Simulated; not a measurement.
Cell of (SiC)5/(GaN)5 wurtzite (11-20) superlattice on GaN (SiC held in this type, which need not be the stable form), relaxed at this level with a, b, angles of the cell held:

```
CELL_PARAMETERS angstrom
      5.57390     0.00000     0.00000
      0.00000     5.24372     0.00000
      0.00000     0.00000    15.66012
ATOMIC_POSITIONS crystal
  Si 0.99851 0.99278 0.99862
  C  0.98616 0.35807 0.00078
  Si 0.66815 0.49278 0.99862
  C  0.68050 0.85807 0.00078
  Si 0.50347 0.98608 0.09544
  C  0.49280 0.36106 0.09440
  Si 0.16320 0.48608 0.09544
  C  0.17387 0.86106 0.09440
  Si 0.00182 0.98695 0.19320
  C  0.99509 0.36193 0.19320
  Si 0.66485 0.48695 0.19320
  C  0.67157 0.86193 0.19320
  Si 0.50347 0.98608 0.29096
  C  0.49280 0.36106 0.29200
  Si 0.16320 0.48608 0.29096
  C  0.17387 0.86106 0.29200
  Si 0.99851 0.99278 0.38777
  C  0.98616 0.35807 0.38562
  Si 0.66815 0.49278 0.38777
  C  0.68050 0.85807 0.38562
  Ga 0.50275 0.00473 0.48543
  N  0.51116 0.39204 0.48422
  Ga 0.16392 0.50473 0.48543
  N  0.15551 0.89204 0.48422
  Ga 0.99560 0.01513 0.59018
  N  0.00527 0.39179 0.59129
  Ga 0.67107 0.51513 0.59018
  N  0.66139 0.89179 0.59129
  Ga 0.49659 0.01559 0.69320
  N  0.50347 0.39218 0.69320
  Ga 0.17008 0.51559 0.69320
  N  0.16319 0.89218 0.69320
  Ga 0.99560 0.01513 0.79622
  N  0.00527 0.39179 0.79511
  Ga 0.67107 0.51513 0.79622
  N  0.66139 0.89179 0.79511
  Ga 0.50275 0.00473 0.90097
  N  0.51116 0.39204 0.90218
  Ga 0.16392 0.50473 0.90097
  N  0.15551 0.89204 0.90218
```

Calculation: PBE (plane waves to 420 eV, PAW). No spin–orbit coupling. Its k-point mesh 4×5×2, Fermi–Dirac width 0.01 eV.

Question: Give the plane-averaged electrostatic potential energy of an electron along the normal (the smooth PAW potential), about its mean over the cell.

Answer: 
```
z (Å)   V (eV)
------  ------
0.000    -5.08
0.145    -4.35
0.290    -2.52
0.580     1.94
0.725     2.93
0.870     2.26
1.015     0.33
1.160    -2.02
1.450    -5.00
1.595    -4.64
1.740    -3.06
1.885    -0.79
2.030     1.49
2.320     3.09
2.465     1.72
2.610    -0.54
2.755    -2.86
2.900    -4.56
3.190    -4.20
3.335    -2.27
3.480     0.11
3.625     2.21
3.770     3.22
4.060     0.92
4.205    -1.43
4.350    -3.58
4.495    -4.87
4.640    -4.86
4.930    -1.39
5.075     0.93
5.220     2.60
5.365     2.82
5.510     1.44
5.800    -3.09
5.945    -4.67
6.090    -5.04
6.235    -4.07
6.380    -2.10
6.670     2.25
6.815     3.18
6.960     2.85
7.105     1.64
7.250     0.16
7.540    -1.76
7.685    -1.61
7.830    -0.67
7.975     0.80
8.265     3.69
8.410     4.17
8.555     3.82
8.700     2.66
8.845     1.05
9.135    -1.55
9.280    -1.84
9.425    -1.29
9.570    -0.03
9.715     1.59
10.005    3.88
10.150    3.73
10.295    2.69
10.440    1.13
10.585   -0.41
10.875   -1.77
11.020   -1.25
11.165   -0.02
11.310    1.56
11.455    3.04
11.745    3.75
11.890    2.72
12.035    1.14
12.180   -0.42
12.325   -1.51
12.615   -1.34
12.760   -0.11
12.905    1.49
13.050    3.04
13.195    4.00
13.485    3.41
13.630    2.00
13.775    0.38
13.920   -0.99
14.065   -1.73
14.355   -0.82
14.500    0.56
14.645    2.02
14.790    3.05
14.935    3.05
15.225   -0.37
15.370   -2.70
15.515   -4.45
```
